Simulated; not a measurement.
Start of a relaxation of (MgO)10/(ZnO)8 wurtzite (0001) superlattice on GaN (MgO held in this type, which need not be the stable form):

```xyz
36
Lattice="3.2181 0.0000 0.0000 -1.6091 2.7870 0.0000 0.0000 0.0000 47.6773" Properties=species:S:1:pos:R:3 pbc="T T T"
Mg     0.0000     1.8580     0.0000
O      0.0000     1.8580     1.9631
Mg     1.6091     0.9290     2.6106
O      1.6091     0.9290     4.5737
Mg     0.0000     1.8580     5.2211
O      0.0000     1.8580     7.1843
Mg     1.6091     0.9290     7.8317
O      1.6091     0.9290     9.7949
Mg     0.0000     1.8580    10.4423
O      0.0000     1.8580    12.4054
Mg     1.6091     0.9290    13.0528
O      1.6091     0.9290    15.0160
Mg     0.0000     1.8580    15.6634
O      0.0000     1.8580    17.6266
Mg     1.6091     0.9290    18.2740
O      1.6091     0.9290    20.2371
Mg     0.0000     1.8580    20.8845
O      0.0000     1.8580    22.8477
Mg     1.6091     0.9290    23.4951
O      1.6091     0.9290    25.4583
Zn     0.0000     1.8580    26.1270
O      0.0000     1.8580    28.1547
Zn     1.6091     0.9290    28.8234
O      1.6091     0.9290    30.8512
Zn     0.0000     1.8580    31.5199
O      0.0000     1.8580    33.5476
Zn     1.6091     0.9290    34.2163
O      1.6091     0.9290    36.2441
Zn     0.0000     1.8580    36.9128
O      0.0000     1.8580    38.9405
Zn     1.6091     0.9290    39.6092
O      1.6091     0.9290    41.6370
Zn     0.0000     1.8580    42.3057
O      0.0000     1.8580    44.3334
Zn     1.6091     0.9290    45.0021
O      1.6091     0.9290    47.0299
```

The numbers are results of PBE (plane waves to 420 eV, PAW), not measurements. Spin–orbit coupling is left out. Its k-point mesh 9×9×1, Fermi–Dirac width 0.01 eV.

Held fixed: cell quantities a, b, angles; free forces relaxed under 0.02 eV/Å.

Question: What does it relax into, and how much energy is released?

Answer: The energy falls by 0.071 eV, and the end has space group P3m1, which the start had and the run cannot lower.

```xyz
36
Lattice="3.2181 0.0000 0.0000 -1.6091 2.7870 0.0000 0.0000 0.0000 47.9404" Properties=species:S:1:pos:R:3 pbc="T T T"
Mg     0.0000     1.8580    -0.1096
O      0.0000     1.8580     1.8813
Mg     1.6091     0.9290     2.5358
O      1.6091     0.9290     4.5253
Mg     0.0000     1.8580     5.1796
O      0.0000     1.8580     7.1691
Mg     1.6091     0.9290     7.8234
O      1.6091     0.9290     9.8130
Mg     0.0000     1.8580    10.4674
O      0.0000     1.8580    12.4570
Mg     1.6091     0.9290    13.1114
O      1.6091     0.9290    15.1010
Mg     0.0000     1.8580    15.7555
O      0.0000     1.8580    17.7451
Mg     1.6091     0.9290    18.3995
O      1.6091     0.9290    20.3892
Mg     0.0000     1.8580    21.0436
O      0.0000     1.8580    23.0334
Mg     1.6091     0.9290    23.6909
O      1.6091     0.9290    25.6846
Zn     0.0000     1.8580    26.3884
O      0.0000     1.8580    28.3882
Zn     1.6091     0.9290    29.0753
O      1.6091     0.9290    31.0766
Zn     0.0000     1.8580    31.7641
O      0.0000     1.8580    33.7655
Zn     1.6091     0.9290    34.4530
O      1.6091     0.9290    36.4544
Zn     0.0000     1.8580    37.1419
O      0.0000     1.8580    39.1435
Zn     1.6091     0.9290    39.8308
O      1.6091     0.9290    41.8328
Zn     0.0000     1.8580    42.5195
O      0.0000     1.8580    44.5216
Zn     1.6091     0.9290    45.2121
O      1.6091     0.9290    47.2086
```
